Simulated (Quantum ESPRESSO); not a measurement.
**A self-consistent single point of La (P-1, 2 atoms in the cell) with Quantum ESPRESSO**

Computed with PBE, GBRV 1.5 ultrasoft (PBE) pseudopotentials (plane waves; Quantum ESPRESSO 7.5).

This input was run:

```fortran
&control
   calculation = 'scf',
   prefix = 'pwscf',
   outdir = './out',
   pseudo_dir = './',
   tprnfor = .true.,
   tstress = .true.,
/
&system
   ibrav = 0,
   nat = 2,
   ntyp = 1,
   ecutwfc = 40,
   ecutrho = 200,
   occupations = 'smearing',
   smearing = 'fd',
   degauss = 0.0073499,
/
&electrons
   conv_thr = 1.0d-10,
/
ATOMIC_SPECIES
La   138.9055  la_pbe_v1.uspp.F.UPF
ATOMIC_POSITIONS crystal
La    0.33602500    0.65302900    0.25707800
La    0.66397500    0.34697100    0.74292200
K_POINTS automatic
10 10 5  0 0 0
CELL_PARAMETERS bohr
   7.10717114     0.00000000     0.00000000
  -3.55358462     6.15498917     0.00000000
   0.00000000     0.00000000    11.53915905
```

The program printed (abridged):

```
     Message from routine setup:
     using ibrav=0 with symmetry is DISCOURAGED, use correct ibrav instead
     G-vector sticks info
     --------------------
     sticks:   dense  smooth     PW     G-vecs:    dense   smooth      PW
     Sum         685     559    163                24051    17297    2803

     bravais-lattice index     =            0
     lattice parameter (alat)  =       7.1072  a.u.
     unit-cell volume          =     504.7755 (a.u.)^3
     number of atoms/cell      =            2
     number of atomic types    =            1
     number of electrons       =        22.00
     number of Kohn-Sham states=           15
     kinetic-energy cutoff     =      40.0000  Ry
     charge density cutoff     =     200.0000  Ry
     scf convergence threshold =      1.0E-10
     mixing beta               =       0.7000
     number of iterations used =            8  plain     mixing
     Exchange-correlation= SLA  PW   PBE  PBE
                           (   1   4   3   4   0   0   0)

     crystal axes: (cart. coord. in units of alat)
               a(1) = (   1.000000   0.000000   0.000000 )
               a(2) = (  -0.500000   0.866025   0.000000 )
               a(3) = (   0.000000   0.000000   1.623594 )

     reciprocal axes: (cart. coord. in units 2 pi/alat)
               b(1) = (  1.000000  0.577350 -0.000000 )
               b(2) = (  0.000000  1.154701  0.000000 )
               b(3) = (  0.000000 -0.000000  0.615918 )

     ./la_pbe_v1.uspp.F.UPF
     Pseudo is Ultrasoft + core correction, Zval = 11.0
     Using radial grid of  995 points,  8 beta functions with:
     Q(r) pseudized with  8 coefficients,  rinner =    1.700   1.700   1.700
                                                       1.700   1.700   1.700
                                                       1.700

     atomic species   valence    mass     pseudopotential
     La               11.00   138.90550     La( 1.00)

      2 Sym. Ops., with inversion, found

   Cartesian axes

     site n.     atom                  positions (alat units)
         1        La     tau(   1) = (   0.0095106   0.5655396   0.4173902  )
         2        La     tau(   2) = (   0.4904895   0.3004856   1.2062036  )

     number of k points=   252  Fermi-Dirac smearing, width (Ry)=  0.0073

     Number of k-points >= 100: set verbosity='high' to print them.

     Dense  grid:    24051 G-vectors     FFT dimensions: (  32,  32,  54)

     Smooth grid:    17297 G-vectors     FFT dimensions: (  30,  30,  48)

     Initial potential from superposition of free atoms

     starting charge      21.9359, renormalised to      22.0000

     negative rho (up, down):  1.387E-01 0.000E+00

     Self-consistent Calculation

     iteration #  1     ecut=    40.00 Ry     beta= 0.70
     Davidson diagonalization with overlap
     ethr =  1.00E-02,  avg # of iterations =  2.0

     Threshold (ethr) on eigenvalues was too large:
     Diagonalizing with lowered threshold

     Davidson diagonalization with overlap
     ethr =  1.06E-04,  avg # of iterations =  3.8

     negative rho (up, down):  1.161E-01 0.000E+00

     total energy              =    -205.12403405 Ry
     estimated scf accuracy    <       0.02874804 Ry

     iteration #  2     ecut=    40.00 Ry     beta= 0.70
     Davidson diagonalization with overlap
     ethr =  1.31E-04,  avg # of iterations =  5.5

     negative rho (up, down):  1.130E-01 0.000E+00

     total energy              =    -205.11124612 Ry
     estimated scf accuracy    <       0.18227121 Ry

     iteration #  3     ecut=    40.00 Ry     beta= 0.70
     Davidson diagonalization with overlap
     ethr =  1.31E-04,  avg # of iterations =  4.5

     negative rho (up, down):  1.062E-01 0.000E+00

     total energy              =    -205.13672295 Ry
     estimated scf accuracy    <       0.00168238 Ry

   [... 5 blocks of this kind left out ...]

     iteration #  9     ecut=    40.00 Ry     beta= 0.70
     Davidson diagonalization with overlap
     ethr =  1.66E-10,  avg # of iterations =  3.8

     negative rho (up, down):  1.043E-01 0.000E+00

     total energy              =    -205.13720439 Ry
     estimated scf accuracy    <          2.7E-09 Ry

     iteration # 10     ecut=    40.00 Ry     beta= 0.70
     Davidson diagonalization with overlap
     ethr =  1.24E-11,  avg # of iterations =  4.9

     negative rho (up, down):  1.043E-01 0.000E+00

     End of self-consistent calculation

     Number of k-points >= 100: set verbosity='high' to print the bands.

     the Fermi energy is    11.1561 ev

!    total energy              =    -205.13720440 Ry
     estimated scf accuracy    <          4.2E-11 Ry
     smearing contrib. (-TS)   =      -0.00921393 Ry
     internal energy E=F+TS    =    -205.12799047 Ry

     The total energy is F=E-TS. E is the sum of the following terms:
     one-electron contribution =     -10.78825320 Ry
     hartree contribution      =      14.62875908 Ry
     xc contribution           =     -98.45066751 Ry
     ewald contribution        =    -110.51782884 Ry

     convergence has been achieved in  10 iterations

     negative rho (up, down):  1.043E-01 0.000E+00

     Forces acting on atoms (cartesian axes, Ry/au):

     atom    1 type  1   force =    -0.00033000    0.00080044   -0.00520984
     atom    2 type  1   force =     0.00033000   -0.00080044    0.00520984

     Total force =     0.007469     Total SCF correction =     0.000029

     negative rho (up, down):  1.043E-01 0.000E+00
          total   stress  (Ry/bohr**3)                   (kbar)     P=        4.80
   0.00004178  -0.00000800   0.00000333            6.15       -1.18        0.49
  -0.00000800   0.00002277  -0.00000408           -1.18        3.35       -0.60
   0.00000333  -0.00000408   0.00003341            0.49       -0.60        4.92

   JOB DONE.
```

The run converged in 10 iterations.

The starting cell was generated: these elements placed on a structure prototype, without a prior relaxation; it need not be a known phase or ordering of this composition. Its atoms were displaced at random from the sites of space group no. 194.

Cost on one core of a shared machine: roughly 90 s.
